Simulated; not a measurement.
```
CELL_PARAMETERS angstrom
      4.21101     0.00000     0.00000
     -2.10551     3.64685     0.00000
      0.00000     0.00000    34.44846
ATOMIC_POSITIONS crystal
  In 0.00000 0.00000 0.00004
  P  0.00000 0.00000 0.07516
  In 0.66667 0.33333 0.10011
  P  0.66667 0.33333 0.17499
  In 0.33333 0.66667 0.19999
  P  0.33333 0.66667 0.27490
  In 0.00000 0.00000 0.29989
  P  0.00000 0.00000 0.37478
  In 0.66667 0.33333 0.39990
  P  0.66667 0.33333 0.47502
  In 0.00000 0.00000 0.49997
  P  0.00000 0.00000 0.57483
  In 0.33333 0.66667 0.59994
  P  0.33333 0.66667 0.67503
  In 0.00000 0.00000 0.70011
  P  0.00000 0.00000 0.77520
  In 0.33333 0.66667 0.80015
  P  0.33333 0.66667 0.87504
  In 0.66667 0.33333 0.90003
  P  0.66667 0.33333 0.97491
```

The numbers are results of PBE (plane waves to 420 eV, PAW), not measurements. No spin–orbit coupling; PBE gaps are too small against experiment. Its k-point mesh 9×9×2, Fermi–Dirac width 0.01 eV.

Which polytype is this, and how does it compare with the cubic form?

InP 10H (hccchchhcc), stacking ACBACABABC, hexagonality 40 %, space group P3m1 (a stacking that need not occur in nature); +2.1 meV/atom against 3C, layer spacing over a = 0.8181 (ideal 0.8165).
